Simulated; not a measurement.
**Worked sum: reaction energy**

Consider the reaction energy. Reaction: La (P6₃/mmc) + 1/16 O2 (gas) + 11/8 H2 (gas) → 1/8 La8H22O (Cm). The sign is products less reactants.

La8H22O (Cm), 31 atoms in the primitive cell, a perfect crystal; this is a structure built by hand that this text hasn't matched to a measured one. Conventional cell: a = 7.881 Å, b = 7.927 Å, c = 11.244 Å, α = 90.00°, β = 90.25°, γ = 90.00°.

The program with PAW potentials; structures come from PBE relaxations, nuclei static, no net charge. The program runs with its default PAW set. A dispersion term (D3(BJ), or D4 for r2SCAN) was computed beside these levels and is taken off wherever the name lacks it. The runs are scalar-relativistic, without spin-orbit coupling.

Total energies of the cells in eV, at zero smearing width. They compare only within one column; the weights balance every element.

```tsv
cell	atoms	weight	PBE
La8H22O (Cm)	31	+2	-50937.49422
La (P6₃/mmc)	4	−4	-25000.38286
O2 (gas)	2	−1	-1129.93688
H2 (gas)	2	−22	-31.74439
```

PBE: 2 × (-50937.49422) − 4 × (-25000.38286) − (-1129.93688) − 22 × (-31.74439) = -45.143 eV; dividing by 16 gives -2.82 eV.

What follows from the PBE value: Per mole of the reaction as written, -2.821 eV × 96.485 = -272.2 kJ.
